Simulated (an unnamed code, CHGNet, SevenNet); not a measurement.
ZnO (model structure, started from the litharge type, P4/nmm, No. 129, 4 atoms in the cell): properties by level of theory

```json
[
 {"level (code)": "CHGNet 0.3.0", "equilibrium lattice constant a (Å)": "4.003", "c axis length (Å)": "[?]"},
 {"level (code)": "CHGNet-r²SCAN", "equilibrium lattice constant a (Å)": "3.938", "c axis length (Å)": "3.741"},
 {"level (code)": "SevenNet-l3i5", "equilibrium lattice constant a (Å)": "4.004", "c axis length (Å)": "[?]"},
 {"level (code)": "LDA (unnamed code)", "equilibrium lattice constant a (Å)": "3.910", "c axis length (Å)": "3.414"},
 {"level (code)": "PBE-D3(BJ) (unnamed code)", "equilibrium lattice constant a (Å)": "3.974", "c axis length (Å)": "3.415"},
 {"level (code)": "r²SCAN+rVV10 (unnamed code)", "equilibrium lattice constant a (Å)": "3.944", "c axis length (Å)": "3.373"}
]
```

Task: What belongs in the gaps?

Result: 
- CHGNet 0.3.0, c axis length (Å): 4.037
- SevenNet-l3i5, c axis length (Å): 4.491

Caveats: the cell has another shape than the first-principles one, perhaps another minimum in the same group (CHGNet 0.3.0, SevenNet-l3i5); the cell grew by over 20 % in volume from its start (all levels shown). The unnamed code's density-functional and Hartree–Fock values are scalar-relativistic unless marked +SOC, with PAW data made under PBE.

The computed numbers hold no vibrational or temperature effects.

A model structure was made by putting elements into a prototype or built by hand; it is no filed structure, need not be a known phase, and can be a saddle point held by its symmetry.

The unnamed code is a quantum-chemistry and plane-wave program.
